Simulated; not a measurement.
The parent structure is YN in the rock salt structure (space group Fm-3m, No. 225; a = 4.9060 Å). Axes: x, y, z lie along the cube axes.

All numbers come from PBE, scalar-relativistic without spin-orbit coupling, earlier PAW set.

Strains are applied to the cell and any free atomic positions relax; under stress the whole cell relaxes.

One change was made to it. Results:

```csv
quantity,base,after
band gap,0.21 eV,0.20 eV
energy relative to the base (free energy F),0 meV/atom,0.0 meV/atom
```

Q: Which of these changes matches the shifts?
A. tensor shear ε_xy = −0.90 %
B. uniaxial stress, 0.5 GPa compression along z
C. isotropic strain +0.73 %

A: B, uniaxial stress, 0.5 GPa compression along z. For comparison, the energy relative to the base in the other runs: tensor shear ε_xy = −0.90 % gives +1.9 meV/atom; isotropic strain +0.73 % gives +3.4 meV/atom.

Stability under load was not tested beyond the relaxation. A zero or small gap of YN can be the functional's error rather than a property of the material.
